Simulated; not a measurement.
**A computed series for CaS: pressure series**

Consider CaS in the rock salt structure (space group Fm-3m, No. 225; a = 5.6332 Å).

Cell and atoms are relaxed at each pressure.

Calculations: PBEsol (PAW, without spin-orbit coupling).

```json
[
 {"variant": "base", "electron mass": "1.4 mₑ along k, 0.29 mₑ across (at X)", "band gap": "2.16 eV", "smallest direct gap": "3.00 eV", "lattice parameter a": "5.633 Å"},
 {"variant": "pressure −2 GPa", "electron mass": "1.4 mₑ along k, 0.30 mₑ across (at X)", "band gap": "2.24 eV", "smallest direct gap": "3.06 eV", "lattice parameter a": "5.699 Å"},
 {"variant": "pressure −1 GPa", "electron mass": "1.4 mₑ along k, 0.30 mₑ across (at X)", "band gap": "2.20 eV", "smallest direct gap": "3.03 eV", "lattice parameter a": "5.665 Å"},
 {"variant": "pressure 0.3 GPa", "electron mass": "1.4 mₑ along k, 0.29 mₑ across (at X)", "band gap": "2.15 eV", "smallest direct gap": "2.99 eV", "lattice parameter a": "5.624 Å"},
 {"variant": "pressure 0.7 GPa", "electron mass": "1.4 mₑ along k, 0.29 mₑ across (at X)", "band gap": "2.13 eV", "smallest direct gap": "2.98 eV", "lattice parameter a": "5.612 Å"},
 {"variant": "pressure 1.5 GPa", "electron mass": "1.4 mₑ along k, 0.28 mₑ across (at X)", "band gap": "2.10 eV", "smallest direct gap": "2.96 eV", "lattice parameter a": "5.590 Å"},
 {"variant": "pressure 3 GPa", "electron mass": "1.3 mₑ along k, 0.28 mₑ across (at X)", "band gap": "2.04 eV", "smallest direct gap": "2.91 eV", "lattice parameter a": "5.550 Å"},
 {"variant": "pressure 5 GPa", "electron mass": "1.4 mₑ along k, 0.27 mₑ across (at X)", "band gap": "1.96 eV", "smallest direct gap": "2.85 eV", "lattice parameter a": "5.503 Å"},
 {"variant": "pressure 7.5 GPa", "electron mass": "1.4 mₑ along k, 0.26 mₑ across (at X)", "band gap": "1.87 eV", "smallest direct gap": "2.78 eV", "lattice parameter a": "5.450 Å"},
 {"variant": "pressure 10 GPa", "electron mass": "1.4 mₑ along k, 0.25 mₑ across (at X)", "band gap": "1.78 eV", "smallest direct gap": "2.70 eV", "lattice parameter a": "5.403 Å"}
]
```

Load acts through the strain it causes; cell and atoms are relaxed under it. Masses are band curvatures over ±0.01 Å⁻¹ around the edge. Along k means along the line from Γ to the band edge. No phonon test of stability was made. No other phases were tried under pressure.
